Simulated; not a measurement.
Defect: Al vacancy in AlRh (Pm-3m), neutral cell. Computed with PBE, PAW (plane waves to 420 eV).

Cell of 54 host sites held at the relaxed PBE lattice; a 2×2×2 k-point mesh shifted by half a step; Fermi-Dirac width 0.10 eV, spin-restricted; finite-size errors left in. Energies are static. Forms of the defect that were not tried may lie lower.

Barriers: single points on a 3×3×3 k-point mesh shifted by half a step at the bands' geometries (they differ from the bands' own by up to 0.07 eV, and are uncertain by about as much).

Relaxed starting cell (atoms counted from 1):

```yaml
crystal:
  lattice:
    - [9.00569, 0.00000, 0.00000]
    - [0.00000, 9.00569, 0.00000]
    - [0.00000, 0.00000, 9.00569]
  atoms:
    - { symbol: Al, position: [0.99976, 0.00034, 0.32689] }
    - { symbol: Al, position: [0.99977, 0.00032, 0.67411] }
    - { symbol: Al, position: [0.99980, 0.32671, 0.00047] }
    - { symbol: Al, position: [0.99975, 0.33225, 0.33239] }
    - { symbol: Al, position: [0.99978, 0.33226, 0.66855] }
    - { symbol: Al, position: [0.99976, 0.67402, 0.00048] }
    - { symbol: Al, position: [0.99976, 0.66842, 0.33241] }
    - { symbol: Al, position: [0.99976, 0.66843, 0.66856] }
    - { symbol: Al, position: [0.32614, 0.00033, 0.00048] }
    - { symbol: Al, position: [0.33170, 0.00034, 0.33241] }
    - { symbol: Al, position: [0.33169, 0.00033, 0.66852] }
    - { symbol: Al, position: [0.33170, 0.33226, 0.00049] }
    - { symbol: Al, position: [0.33127, 0.33188, 0.33200] }
    - { symbol: Al, position: [0.33126, 0.33187, 0.66898] }
    - { symbol: Al, position: [0.33167, 0.66843, 0.00051] }
    - { symbol: Al, position: [0.33130, 0.66881, 0.33200] }
    - { symbol: Al, position: [0.33129, 0.66881, 0.66895] }
    - { symbol: Al, position: [0.67336, 0.00033, 0.00048] }
    - { symbol: Al, position: [0.66783, 0.00036, 0.33242] }
    - { symbol: Al, position: [0.66783, 0.00034, 0.66857] }
    - { symbol: Al, position: [0.66787, 0.33225, 0.00047] }
    - { symbol: Al, position: [0.66825, 0.33186, 0.33200] }
    - { symbol: Al, position: [0.66826, 0.33187, 0.66899] }
    - { symbol: Al, position: [0.66783, 0.66842, 0.00048] }
    - { symbol: Al, position: [0.66825, 0.66882, 0.33199] }
    - { symbol: Al, position: [0.66825, 0.66881, 0.66896] }
    - { symbol: Rh, position: [0.16705, 0.16763, 0.16779] }
    - { symbol: Rh, position: [0.16558, 0.16616, 0.50049] }
    - { symbol: Rh, position: [0.16703, 0.16762, 0.83319] }
    - { symbol: Rh, position: [0.16559, 0.50036, 0.16632] }
    - { symbol: Rh, position: [0.16630, 0.50036, 0.50049] }
    - { symbol: Rh, position: [0.16558, 0.50034, 0.83468] }
    - { symbol: Rh, position: [0.16705, 0.83307, 0.16779] }
    - { symbol: Rh, position: [0.16559, 0.83452, 0.50047] }
    - { symbol: Rh, position: [0.16706, 0.83305, 0.83318] }
    - { symbol: Rh, position: [0.49976, 0.16617, 0.16631] }
    - { symbol: Rh, position: [0.49975, 0.16690, 0.50050] }
    - { symbol: Rh, position: [0.49972, 0.16615, 0.83466] }
    - { symbol: Rh, position: [0.49977, 0.50034, 0.16701] }
    - { symbol: Rh, position: [0.49979, 0.50032, 0.50049] }
    - { symbol: Rh, position: [0.49975, 0.50034, 0.83396] }
    - { symbol: Rh, position: [0.49977, 0.83453, 0.16631] }
    - { symbol: Rh, position: [0.49977, 0.83379, 0.50047] }
    - { symbol: Rh, position: [0.49976, 0.83451, 0.83465] }
    - { symbol: Rh, position: [0.83247, 0.16764, 0.16776] }
    - { symbol: Rh, position: [0.83393, 0.16618, 0.50049] }
    - { symbol: Rh, position: [0.83246, 0.16763, 0.83320] }
    - { symbol: Rh, position: [0.83396, 0.50037, 0.16629] }
    - { symbol: Rh, position: [0.83324, 0.50034, 0.50048] }
    - { symbol: Rh, position: [0.83395, 0.50036, 0.83468] }
    - { symbol: Rh, position: [0.83246, 0.83308, 0.16776] }
    - { symbol: Rh, position: [0.83393, 0.83453, 0.50046] }
    - { symbol: Rh, position: [0.83246, 0.83306, 0.83317] }
```

End state 1 differs by these moves (Å; atoms that move under 0.08 Å are left out):

```
atom  element     Δx     Δy     Δz
----  -------  -----  -----  -----
1          Al   0.08   0.08  -0.08
3          Al   0.08  -0.08   0.08
9          Al  -0.08   0.08   0.08
13         Al  -0.05  -0.05  -0.05
27         Rh  -1.30  -1.30  -1.30
29         Rh   0.03   0.03  -0.09
33         Rh   0.03  -0.09   0.03
45         Rh  -0.09   0.03   0.03
```

Q: Estimate the forward and backward barriers to end state 1 that PBE, PAW returns for this input.

A: forward 2.60 eV, backward 0.53 eV; at the saddle point atom 27 has neighbours 3 Al at 2.51, 3 Al at 3.19; 3 Rh at 2.62, 3 Rh at 3.17 Å. The saddle point's order was not checked, and it lies on a symmetry element of the cell, where a band can be held.

End state 2 differs by these moves (Å; atoms that move under 0.08 Å are left out):

```
atom  element     Δx    Δy    Δz
----  -------  -----  ----  ----
9          Al  -2.88  0.00  0.00
18         Al  -0.13  0.00  0.00
```

Q: What is the computed forward and backward barriers to end state 2 (PBE, PAW)?

A: forward 2.07 eV, backward 2.07 eV; at the saddle point atom 9 has neighbours 4 Rh at 2.30 Å. The saddle point's order was not checked, and it lies on a symmetry element of the cell, where a band can be held.
